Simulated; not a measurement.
```
CELL_PARAMETERS angstrom
     15.50000     0.00000     0.00000
      0.00000    15.50000     0.00000
      0.00000     0.00000     3.78980
ATOMIC_POSITIONS crystal
  Li 0.37485 0.37485 0.00000
  F  0.36894 0.36894 0.50000
  F  0.36535 0.50000 0.00000
  Li 0.36875 0.50000 0.50000
  Li 0.37485 0.62515 0.00000
  F  0.36894 0.63106 0.50000
  F  0.50000 0.36535 0.00000
  Li 0.50000 0.36875 0.50000
  Li 0.50000 0.50000 0.00000
  F  0.50000 0.50000 0.50000
  F  0.50000 0.63465 0.00000
  Li 0.50000 0.63125 0.50000
  Li 0.62515 0.37485 0.00000
  F  0.63106 0.36894 0.50000
  F  0.63465 0.50000 0.00000
  Li 0.63125 0.50000 0.50000
  Li 0.62515 0.62515 0.00000
  F  0.63106 0.63106 0.50000
```

Level of theory: PBE (plane waves to 420 eV, PAW). Mesh 1×1×8. No spin polarisation. Periodic along z alone, with about 11 Å of vacuum beside it. An idealised model, cut from the bulk lattice. Symmetry and one short period hold its shape; lower forms weren't sought.

Problem. Tabulate the two highest filled and two lowest empty levels along the axis, from the valence top.

Solution. 
| k (2π/c) | v2 (eV) | v1 (eV) | c1 (eV) | c2 (eV) |
|---|---|---|---|---|
| 0.000 | -0.11 | -0.03 | – | – |
| 0.042 | -0.11 | -0.04 | – | – |
| 0.083 | -0.11 | -0.05 | – | – |
| 0.125 | -0.11 | -0.08 | – | – |
| 0.167 | -0.11 | -0.11 | – | – |
| 0.208 | -0.11 | -0.11 | – | – |
| 0.250 | -0.12 | -0.12 | – | – |
| 0.292 | -0.12 | -0.12 | – | – |
| 0.333 | -0.09 | -0.09 | – | – |
| 0.375 | -0.06 | -0.06 | – | – |
| 0.417 | -0.04 | -0.03 | – | – |
| 0.458 | -0.02 | -0.01 | – | – |
| 0.500 | -0.02 | 0.00 | – | – |
A dash stands for levels within 1 eV of the vacuum level or above it.
